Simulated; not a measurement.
HfSiO$_{4}$ (space group I4_1/amd, No. 141)

```cif
data_Hf2O8Si2
_chemical_formula_sum 'O8 Si2 Hf2'
_space_group_name_H-M_alt 'P 1'
_space_group_IT_number 1
_cell_length_a 5.57955
_cell_length_b 5.57955
_cell_length_c 5.57955
_cell_angle_alpha 106.888
_cell_angle_beta 106.888
_cell_angle_gamma 114.771
loop_
_space_group_symop_operation_xyz
  'x, y, z'
loop_
_atom_site_label
_atom_site_type_symbol
_atom_site_fract_x
_atom_site_fract_y
_atom_site_fract_z
_atom_site_occupancy
O1 O 0.13473 0.31891 0.81582 1
O2 O 0.61527 0.93109 0.68418 1
O3 O 0.24691 0.93109 0.31582 1
O4 O 0.50309 0.31891 0.18418 1
O5 O 0.68109 0.86527 0.18418 1
O6 O 0.06891 0.75309 0.68418 1
O7 O 0.06891 0.38473 0.31582 1
O8 O 0.68109 0.49691 0.81582 1
Si1 Si 0.50000 0.50000 0.00000 1
Si2 Si 0.25000 0.75000 0.50000 1
Hf1 Hf 0.75000 0.25000 0.50000 1
Hf2 Hf 0.00000 0.00000 0.00000 1
```

Level of theory: PBE/PAW, no spin-orbit coupling, earlier PAW set. Settings: 6×6×6 k-points, 0.05 eV Fermi–Dirac smearing.

```yaml
volume_per_atom: 11.07 Å³
density: 6.76 g/cm³
band_gap: "5.33 eV (uncertain: the edges found on the path are not clean extrema)"
total_energy: -3106.122 eV/atom (σ→0; compares only within this code and set-up)
```

With Hf present, leaving out spin-orbit coupling can change the band edges. Whether these cells are dynamically stable was not tested.
